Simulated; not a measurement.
Cell and atoms of amorphous Si28C16N24O4H8: The frame is taken from the quench, at a set temperature of 300 K (mean kinetic temperature of the stretch 403 K), run with the CHGNet potential and a short-range wall. O and N atoms were pushed apart under 1.9 Å during the dynamics, to hinder bonds among them. The volume is set by the preparation, not predicted. It is a model cell: composition and starting density were chosen by hand, and all elements were melted together. Levels lie close to the Fermi energy in this frame, and no moments were tried. The stretch lasted under a few ps.

```yaml
crystal:
  lattice:
    - [10.00842, 0.00000, 0.00000]
    - [0.00000, 10.00842, 0.00000]
    - [0.00000, 0.00000, 10.00842]
  atoms:
    - { symbol: Si, position: [0.16792, 0.21096, 0.49485] }
    - { symbol: Si, position: [0.81230, 0.09028, 0.07040] }
    - { symbol: Si, position: [0.87060, 0.03751, 0.79020] }
    - { symbol: Si, position: [0.65058, 0.84504, 0.82825] }
    - { symbol: Si, position: [0.94498, 0.41845, 0.53599] }
    - { symbol: Si, position: [0.11168, 0.15951, 0.90462] }
    - { symbol: Si, position: [0.10332, 0.73206, 0.82656] }
    - { symbol: Si, position: [0.78241, 0.71141, 0.23778] }
    - { symbol: Si, position: [0.87518, 0.98328, 0.37283] }
    - { symbol: Si, position: [0.74517, 0.19967, 0.58399] }
    - { symbol: Si, position: [0.36014, 0.33847, 0.01538] }
    - { symbol: Si, position: [0.05776, 0.12789, 0.20401] }
    - { symbol: Si, position: [0.87597, 0.65719, 0.02151] }
    - { symbol: Si, position: [0.65680, 0.61896, 0.48568] }
    - { symbol: Si, position: [0.61573, 0.90043, 0.43193] }
    - { symbol: Si, position: [0.28332, 0.48938, 0.49433] }
    - { symbol: Si, position: [0.15909, 0.94294, 0.47860] }
    - { symbol: Si, position: [0.40451, 0.95276, 0.83800] }
    - { symbol: Si, position: [0.08722, 0.53253, 0.69517] }
    - { symbol: Si, position: [0.14715, 0.68810, 0.52635] }
    - { symbol: Si, position: [0.45784, 0.20867, 0.65082] }
    - { symbol: Si, position: [0.42929, 0.32970, 0.24590] }
    - { symbol: Si, position: [0.50931, 0.07591, 0.12951] }
    - { symbol: Si, position: [0.42062, 0.75642, 0.60136] }
    - { symbol: Si, position: [0.19610, 0.54672, 0.21284] }
    - { symbol: Si, position: [0.77027, 0.45122, 0.78475] }
    - { symbol: Si, position: [0.95593, 0.83999, 0.67981] }
    - { symbol: Si, position: [0.81681, 0.38269, 0.07203] }
    - { symbol: C, position: [0.17164, 0.09551, 0.34753] }
    - { symbol: C, position: [0.56219, 0.07190, 0.41321] }
    - { symbol: C, position: [0.68803, 0.86885, 0.00911] }
    - { symbol: C, position: [0.03310, 0.02082, 0.69425] }
    - { symbol: C, position: [0.96811, 0.76239, 0.50140] }
    - { symbol: C, position: [0.58637, 0.13754, 0.53946] }
    - { symbol: C, position: [0.36072, 0.33445, 0.42657] }
    - { symbol: C, position: [0.67092, 0.58530, 0.30456] }
    - { symbol: C, position: [0.77954, 0.26510, 0.83828] }
    - { symbol: C, position: [0.55432, 0.54473, 0.61615] }
    - { symbol: C, position: [0.78547, 0.24092, 0.98059] }
    - { symbol: C, position: [0.50303, 0.35647, 0.77587] }
    - { symbol: C, position: [0.60231, 0.45834, 0.71884] }
    - { symbol: C, position: [0.39412, 0.95624, 0.02106] }
    - { symbol: C, position: [0.96670, 0.39204, 0.17084] }
    - { symbol: C, position: [0.00619, 0.53097, 0.21244] }
    - { symbol: N, position: [0.31600, 0.43229, 0.15770] }
    - { symbol: N, position: [0.34188, 0.23316, 0.51166] }
    - { symbol: N, position: [0.45417, 0.38522, 0.88387] }
    - { symbol: N, position: [0.46523, 0.23727, 0.10240] }
    - { symbol: N, position: [0.47940, 0.81645, 0.75757] }
    - { symbol: N, position: [0.90362, 0.50001, 0.68795] }
    - { symbol: N, position: [0.66250, 0.98997, 0.08110] }
    - { symbol: N, position: [0.93716, 0.64687, 0.19137] }
    - { symbol: N, position: [0.12644, 0.07036, 0.60454] }
    - { symbol: N, position: [0.22605, 0.60684, 0.37966] }
    - { symbol: N, position: [0.55334, 0.76660, 0.50502] }
    - { symbol: N, position: [0.11231, 0.37125, 0.50664] }
    - { symbol: N, position: [0.83177, 0.30319, 0.49005] }
    - { symbol: N, position: [0.51165, 0.11911, 0.30171] }
    - { symbol: N, position: [0.81014, 0.51365, 0.95690] }
    - { symbol: N, position: [0.89856, 0.06881, 0.22822] }
    - { symbol: N, position: [0.41805, 0.57201, 0.59928] }
    - { symbol: N, position: [0.04186, 0.29769, 0.20185] }
    - { symbol: N, position: [0.77628, 0.16487, 0.73938] }
    - { symbol: N, position: [0.74778, 0.85443, 0.33402] }
    - { symbol: N, position: [0.75138, 0.76786, 0.07359] }
    - { symbol: N, position: [0.26129, 0.82588, 0.55858] }
    - { symbol: N, position: [0.79045, 0.90119, 0.74178] }
    - { symbol: N, position: [0.01918, 0.86618, 0.40901] }
    - { symbol: O, position: [0.99802, 0.73673, 0.95120] }
    - { symbol: O, position: [0.10057, 0.06499, 0.05477] }
    - { symbol: O, position: [0.39134, 0.09830, 0.75886] }
    - { symbol: O, position: [0.21548, 0.27488, 0.95587] }
    - { symbol: H, position: [0.28176, 0.10046, 0.32288] }
    - { symbol: H, position: [0.58622, 0.60710, 0.24374] }
    - { symbol: H, position: [0.40536, 0.85603, 0.06790] }
    - { symbol: H, position: [0.89472, 0.69724, 0.46067] }
    - { symbol: H, position: [0.88332, 0.00950, 0.96518] }
    - { symbol: H, position: [0.19825, 0.66128, 0.12764] }
    - { symbol: H, position: [0.70352, 0.48089, 0.27958] }
    - { symbol: H, position: [0.29335, 0.98664, 0.05739] }
```

Computed with PBE, scalar-relativistic without spin-orbit coupling (plane waves to 420 eV, PAW). Sampling: the zone centre alone; Fermi-Dirac width 0.02 eV; no spin polarisation. One k-point is coarse where levels lie close to the Fermi energy, as here: forces can move by some tenths of an eV/Å on a denser mesh.

**Question.** What static pressure (without the ions' kinetic part) does the frame have on this sampling and cutoff?

**Answer.** 2.43 GPa

**Question.** Give the DFT forces beside those of the CHGNet potential, and the mean absolute difference of the components.

**Answer.** 
```json
[
 {"atom": "Si1", "Fx": "0.52", "Fy": "-1.54", "Fz": "0.33", "Fx CHGNet": "-0.13", "Fy CHGNet": "-0.76", "Fz CHGNet": "-0.21"},
 {"atom": "Si2", "Fx": "-1.14", "Fy": "-2.01", "Fz": "2.70", "Fx CHGNet": "-0.31", "Fy CHGNet": "-1.37", "Fz CHGNet": "0.82"},
 {"atom": "Si3", "Fx": "3.31", "Fy": "0.74", "Fz": "-0.46", "Fx CHGNet": "1.41", "Fy CHGNet": "0.17", "Fz CHGNet": "0.74"},
 {"atom": "Si4", "Fx": "-0.98", "Fy": "-0.54", "Fz": "-0.82", "Fx CHGNet": "-0.60", "Fy CHGNet": "-0.34", "Fz CHGNet": "-0.58"},
 {"atom": "Si5", "Fx": "-1.81", "Fy": "-1.97", "Fz": "-1.19", "Fx CHGNet": "-0.50", "Fy CHGNet": "-0.68", "Fz CHGNet": "-0.10"},
 {"atom": "Si6", "Fx": "0.10", "Fy": "0.14", "Fz": "1.68", "Fx CHGNet": "0.27", "Fy CHGNet": "-0.40", "Fz CHGNet": "0.70"},
 {"atom": "Si7", "Fx": "1.67", "Fy": "0.49", "Fz": "-0.79", "Fx CHGNet": "-0.09", "Fy CHGNet": "-0.21", "Fz CHGNet": "-0.38"},
 {"atom": "Si8", "Fx": "-0.17", "Fy": "1.69", "Fz": "1.40", "Fx CHGNet": "-0.13", "Fy CHGNet": "1.34", "Fz CHGNet": "0.96"},
 {"atom": "Si9", "Fx": "-1.21", "Fy": "-1.48", "Fz": "1.17", "Fx CHGNet": "-0.09", "Fy CHGNet": "-1.17", "Fz CHGNet": "-0.28"},
 {"atom": "Si10", "Fx": "-0.35", "Fy": "-0.04", "Fz": "-5.14", "Fx CHGNet": "0.31", "Fy CHGNet": "0.76", "Fz CHGNet": "-2.22"},
 {"atom": "Si11", "Fx": "-2.20", "Fy": "-0.34", "Fz": "-1.52", "Fx CHGNet": "-1.50", "Fy CHGNet": "-0.24", "Fz CHGNet": "-0.90"},
 {"atom": "Si12", "Fx": "1.01", "Fy": "0.86", "Fz": "-0.01", "Fx CHGNet": "0.55", "Fy CHGNet": "-0.16", "Fz CHGNet": "0.09"},
 {"atom": "Si13", "Fx": "0.86", "Fy": "0.74", "Fz": "-0.18", "Fx CHGNet": "0.20", "Fy CHGNet": "-0.32", "Fz CHGNet": "-0.59"},
 {"atom": "Si14", "Fx": "1.20", "Fy": "0.70", "Fz": "0.64", "Fx CHGNet": "-0.11", "Fy CHGNet": "0.57", "Fz CHGNet": "0.60"},
 {"atom": "Si15", "Fx": "2.44", "Fy": "0.03", "Fz": "-0.74", "Fx CHGNet": "0.61", "Fy CHGNet": "0.29", "Fz CHGNet": "-0.86"},
 {"atom": "Si16", "Fx": "0.41", "Fy": "-1.02", "Fz": "-0.49", "Fx CHGNet": "0.13", "Fy CHGNet": "-0.63", "Fz CHGNet": "-0.48"},
 {"atom": "Si17", "Fx": "0.01", "Fy": "3.21", "Fz": "-1.19", "Fx CHGNet": "-0.02", "Fy CHGNet": "1.51", "Fz CHGNet": "-0.75"},
 {"atom": "Si18", "Fx": "-0.37", "Fy": "-0.10", "Fz": "-0.30", "Fx CHGNet": "0.09", "Fy CHGNet": "0.05", "Fz CHGNet": "-1.06"},
 {"atom": "Si19", "Fx": "1.23", "Fy": "0.47", "Fz": "2.57", "Fx CHGNet": "0.24", "Fy CHGNet": "0.19", "Fz CHGNet": "0.56"},
 {"atom": "Si20", "Fx": "-0.50", "Fy": "-0.90", "Fz": "-1.63", "Fx CHGNet": "-0.35", "Fy CHGNet": "-0.36", "Fz CHGNet": "-0.44"},
 {"atom": "Si21", "Fx": "-0.61", "Fy": "-0.68", "Fz": "-0.94", "Fx CHGNet": "0.10", "Fy CHGNet": "-0.25", "Fz CHGNet": "0.06"},
 {"atom": "Si22", "Fx": "-0.65", "Fy": "-0.82", "Fz": "4.13", "Fx CHGNet": "-0.03", "Fy CHGNet": "-0.20", "Fz CHGNet": "2.55"},
 {"atom": "Si23", "Fx": "0.15", "Fy": "-2.05", "Fz": "-0.92", "Fx CHGNet": "0.23", "Fy CHGNet": "-0.71", "Fz CHGNet": "-0.22"},
 {"atom": "Si24", "Fx": "-2.10", "Fy": "-1.31", "Fz": "1.76", "Fx CHGNet": "-1.18", "Fy CHGNet": "-0.23", "Fz CHGNet": "0.85"},
 {"atom": "Si25", "Fx": "-0.87", "Fy": "0.34", "Fz": "1.45", "Fx CHGNet": "-0.55", "Fy CHGNet": "-0.11", "Fz CHGNet": "0.94"},
 {"atom": "Si26", "Fx": "1.18", "Fy": "-0.88", "Fz": "1.97", "Fx CHGNet": "0.71", "Fy CHGNet": "-0.43", "Fz CHGNet": "1.16"},
 {"atom": "Si27", "Fx": "-0.11", "Fy": "-0.30", "Fz": "-1.06", "Fx CHGNet": "0.06", "Fy CHGNet": "-0.18", "Fz CHGNet": "-0.21"},
 {"atom": "Si28", "Fx": "-1.17", "Fy": "1.93", "Fz": "-0.19", "Fx CHGNet": "-0.16", "Fy CHGNet": "1.25", "Fz CHGNet": "0.17"},
 {"atom": "C29", "Fx": "1.18", "Fy": "-1.24", "Fz": "0.41", "Fx CHGNet": "1.21", "Fy CHGNet": "-0.56", "Fz CHGNet": "0.55"},
 {"atom": "C30", "Fx": "-0.56", "Fy": "0.76", "Fz": "-0.44", "Fx CHGNet": "-0.11", "Fy CHGNet": "-0.34", "Fz CHGNet": "0.61"},
 {"atom": "C31", "Fx": "-0.85", "Fy": "0.67", "Fz": "0.46", "Fx CHGNet": "-0.53", "Fy CHGNet": "0.40", "Fz CHGNet": "1.06"},
 {"atom": "C32", "Fx": "-2.31", "Fy": "-2.48", "Fz": "-0.86", "Fx CHGNet": "0.36", "Fy CHGNet": "0.05", "Fz CHGNet": "-0.53"},
 {"atom": "C33", "Fx": "2.71", "Fy": "1.69", "Fz": "0.79", "Fx CHGNet": "2.27", "Fy CHGNet": "1.86", "Fz CHGNet": "1.00"},
 {"atom": "C34", "Fx": "-0.12", "Fy": "-0.02", "Fz": "0.78", "Fx CHGNet": "-0.73", "Fy CHGNet": "-0.09", "Fz CHGNet": "-0.33"},
 {"atom": "C35", "Fx": "0.65", "Fy": "2.60", "Fz": "-3.34", "Fx CHGNet": "0.86", "Fy CHGNet": "0.63", "Fz CHGNet": "-1.77"},
 {"atom": "C36", "Fx": "0.01", "Fy": "-1.67", "Fz": "-0.09", "Fx CHGNet": "0.55", "Fy CHGNet": "-1.31", "Fz CHGNet": "0.11"},
 {"atom": "C37", "Fx": "-0.27", "Fy": "0.78", "Fz": "1.26", "Fx CHGNet": "0.07", "Fy CHGNet": "0.33", "Fz CHGNet": "0.65"},
 {"atom": "C38", "Fx": "-0.29", "Fy": "-3.01", "Fz": "2.51", "Fx CHGNet": "0.23", "Fy CHGNet": "-1.72", "Fz CHGNet": "0.21"},
 {"atom": "C39", "Fx": "0.12", "Fy": "-0.73", "Fz": "-2.50", "Fx CHGNet": "-0.38", "Fy CHGNet": "-0.55", "Fz CHGNet": "-1.72"},
 {"atom": "C40", "Fx": "1.79", "Fy": "0.94", "Fz": "-2.96", "Fx CHGNet": "1.27", "Fy CHGNet": "0.29", "Fz CHGNet": "-2.83"},
 {"atom": "C41", "Fx": "-1.13", "Fy": "0.42", "Fz": "-2.25", "Fx CHGNet": "-1.07", "Fy CHGNet": "0.17", "Fz CHGNet": "-0.92"},
 {"atom": "C42", "Fx": "-0.45", "Fy": "0.74", "Fz": "2.29", "Fx CHGNet": "-0.33", "Fy CHGNet": "0.47", "Fz CHGNet": "2.13"},
 {"atom": "C43", "Fx": "0.19", "Fy": "4.19", "Fz": "1.92", "Fx CHGNet": "-0.54", "Fy CHGNet": "2.39", "Fz CHGNet": "0.33"},
 {"atom": "C44", "Fx": "1.08", "Fy": "-3.31", "Fz": "0.06", "Fx CHGNet": "0.69", "Fy CHGNet": "-1.20", "Fz CHGNet": "-0.34"},
 {"atom": "N45", "Fx": "0.86", "Fy": "0.17", "Fz": "-0.85", "Fx CHGNet": "0.13", "Fy CHGNet": "0.00", "Fz CHGNet": "-0.34"},
 {"atom": "N46", "Fx": "0.49", "Fy": "-1.68", "Fz": "3.45", "Fx CHGNet": "0.07", "Fy CHGNet": "-0.28", "Fz CHGNet": "1.40"},
 {"atom": "N47", "Fx": "-1.75", "Fy": "0.71", "Fz": "2.92", "Fx CHGNet": "-1.37", "Fy CHGNet": "0.34", "Fz CHGNet": "2.08"},
 {"atom": "N48", "Fx": "-0.21", "Fy": "0.59", "Fz": "-0.74", "Fx CHGNet": "-0.19", "Fy CHGNet": "-0.14", "Fz CHGNet": "-0.20"},
 {"atom": "N49", "Fx": "0.96", "Fy": "0.85", "Fz": "0.59", "Fx CHGNet": "0.27", "Fy CHGNet": "0.84", "Fz CHGNet": "0.73"},
 {"atom": "N50", "Fx": "2.13", "Fy": "0.05", "Fz": "-1.78", "Fx CHGNet": "0.70", "Fy CHGNet": "-0.08", "Fz CHGNet": "-0.50"},
 {"atom": "N51", "Fx": "0.49", "Fy": "1.43", "Fz": "-0.26", "Fx CHGNet": "0.20", "Fy CHGNet": "0.21", "Fz CHGNet": "-0.29"},
 {"atom": "N52", "Fx": "-2.24", "Fy": "0.66", "Fz": "-1.67", "Fx CHGNet": "-0.81", "Fy CHGNet": "-0.15", "Fz CHGNet": "-0.53"},
 {"atom": "N53", "Fx": "-0.98", "Fy": "0.26", "Fz": "0.32", "Fx CHGNet": "-0.99", "Fy CHGNet": "-0.26", "Fz CHGNet": "0.84"},
 {"atom": "N54", "Fx": "0.05", "Fy": "0.10", "Fz": "1.16", "Fx CHGNet": "0.04", "Fy CHGNet": "0.11", "Fz CHGNet": "0.50"},
 {"atom": "N55", "Fx": "1.14", "Fy": "1.45", "Fz": "-2.12", "Fx CHGNet": "0.67", "Fy CHGNet": "0.50", "Fz CHGNet": "-1.32"},
 {"atom": "N56", "Fx": "-1.19", "Fy": "1.29", "Fz": "1.28", "Fx CHGNet": "-0.18", "Fy CHGNet": "0.33", "Fz CHGNet": "0.68"},
 {"atom": "N57", "Fx": "0.70", "Fy": "0.66", "Fz": "0.39", "Fx CHGNet": "0.34", "Fy CHGNet": "0.11", "Fz CHGNet": "0.00"},
 {"atom": "N58", "Fx": "0.06", "Fy": "-0.23", "Fz": "0.46", "Fx CHGNet": "-0.10", "Fy CHGNet": "-0.16", "Fz CHGNet": "-0.56"},
 {"atom": "N59", "Fx": "-0.21", "Fy": "-0.17", "Fz": "-1.25", "Fx CHGNet": "0.04", "Fy CHGNet": "0.25", "Fz CHGNet": "-0.26"},
 {"atom": "N60", "Fx": "-0.69", "Fy": "0.58", "Fz": "-2.55", "Fx CHGNet": "-0.59", "Fy CHGNet": "0.09", "Fz CHGNet": "-0.82"},
 {"atom": "N61", "Fx": "-1.49", "Fy": "1.02", "Fz": "-0.61", "Fx CHGNet": "-0.65", "Fy CHGNet": "0.66", "Fz CHGNet": "0.22"},
 {"atom": "N62", "Fx": "1.83", "Fy": "-2.78", "Fz": "0.21", "Fx CHGNet": "0.77", "Fy CHGNet": "-1.07", "Fz CHGNet": "0.18"},
 {"atom": "N63", "Fx": "-0.11", "Fy": "1.70", "Fz": "4.82", "Fx CHGNet": "-0.06", "Fy CHGNet": "1.10", "Fz CHGNet": "2.49"},
 {"atom": "N64", "Fx": "1.00", "Fy": "0.07", "Fz": "0.09", "Fx CHGNet": "0.76", "Fy CHGNet": "0.57", "Fz CHGNet": "0.33"},
 {"atom": "N65", "Fx": "0.32", "Fy": "-0.54", "Fz": "-0.09", "Fx CHGNet": "0.42", "Fy CHGNet": "-0.19", "Fz CHGNet": "-0.21"},
 {"atom": "N66", "Fx": "-0.23", "Fy": "-0.94", "Fz": "-0.66", "Fx CHGNet": "0.28", "Fy CHGNet": "-0.63", "Fz CHGNet": "-0.34"},
 {"atom": "N67", "Fx": "-0.34", "Fy": "-2.25", "Fz": "-0.48", "Fx CHGNet": "-0.26", "Fy CHGNet": "-1.59", "Fz CHGNet": "-0.77"},
 {"atom": "N68", "Fx": "-1.00", "Fy": "0.85", "Fz": "0.18", "Fx CHGNet": "-1.02", "Fy CHGNet": "0.11", "Fz CHGNet": "0.15"},
 {"atom": "O69", "Fx": "-1.02", "Fy": "-0.47", "Fz": "0.77", "Fx CHGNet": "-0.23", "Fy CHGNet": "-0.03", "Fz CHGNet": "0.31"},
 {"atom": "O70", "Fx": "0.12", "Fy": "0.66", "Fz": "-0.65", "Fx CHGNet": "0.05", "Fy CHGNet": "0.65", "Fz CHGNet": "-0.27"},
 {"atom": "O71", "Fx": "0.19", "Fy": "-0.77", "Fz": "0.49", "Fx CHGNet": "0.13", "Fy CHGNet": "-0.36", "Fz CHGNet": "0.07"},
 {"atom": "O72", "Fx": "1.42", "Fy": "0.77", "Fz": "0.20", "Fx CHGNet": "1.05", "Fy CHGNet": "0.54", "Fz CHGNet": "0.22"},
 {"atom": "H73", "Fx": "-0.81", "Fy": "0.13", "Fz": "-0.37", "Fx CHGNet": "-0.69", "Fy CHGNet": "-0.19", "Fz CHGNet": "-0.38"},
 {"atom": "H74", "Fx": "-1.60", "Fy": "-0.02", "Fz": "-0.46", "Fx CHGNet": "-1.52", "Fy CHGNet": "-0.11", "Fz CHGNet": "-0.28"},
 {"atom": "H75", "Fx": "0.14", "Fy": "0.10", "Fz": "-0.62", "Fx CHGNet": "0.15", "Fy CHGNet": "0.13", "Fz CHGNet": "-0.43"},
 {"atom": "H76", "Fx": "-0.81", "Fy": "-0.88", "Fz": "-0.14", "Fx CHGNet": "-1.13", "Fy CHGNet": "-0.84", "Fz CHGNet": "-0.42"},
 {"atom": "H77", "Fx": "0.61", "Fy": "-0.58", "Fz": "-1.28", "Fx CHGNet": "0.11", "Fy CHGNet": "0.03", "Fz CHGNet": "-0.47"},
 {"atom": "H78", "Fx": "0.60", "Fy": "1.07", "Fz": "-0.87", "Fx CHGNet": "0.57", "Fy CHGNet": "0.87", "Fz CHGNet": "-0.69"},
 {"atom": "H79", "Fx": "-0.11", "Fy": "0.58", "Fz": "0.41", "Fx CHGNet": "-0.11", "Fy CHGNet": "0.52", "Fz CHGNet": "0.29"},
 {"atom": "H80", "Fx": "0.09", "Fy": "-0.09", "Fz": "-0.56", "Fx CHGNet": "0.18", "Fy CHGNet": "-0.06", "Fz CHGNet": "-0.53"}
]
```
(forces in eV/Å)
Mean absolute difference 0.608 eV/Å against an r.m.s. DFT component of 1.37 eV/Å.
